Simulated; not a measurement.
**Band gap of SrSnO3 (I4/mcm, No. 140, 10 atoms in the cell; start mp-12867; a measured phase of this formula has another space group) at several levels of theory**

No measured value is used here.

| level (code) | value (eV) |
|---|---|
| dielectric-dependent PBEsol hybrid | ? |
| HSE06 | 3.53 |
| PBE0 | 4.25 |

Q: Fill in the missing entries.

A: 
- dielectric-dependent PBEsol hybrid, value (eV): 3.92

Computed values are for a static lattice. Spin–orbit coupling is included only where a level's name says +SOC; with heavier elements it mostly lowers gaps and can invert bands.  Values are at the PBEsol cell. The program's density-functional and Hartree–Fock values are scalar-relativistic unless marked +SOC, with PAW data made under PBE.

A start named mp-… is a Materials Project structure, which need not be a measured phase.
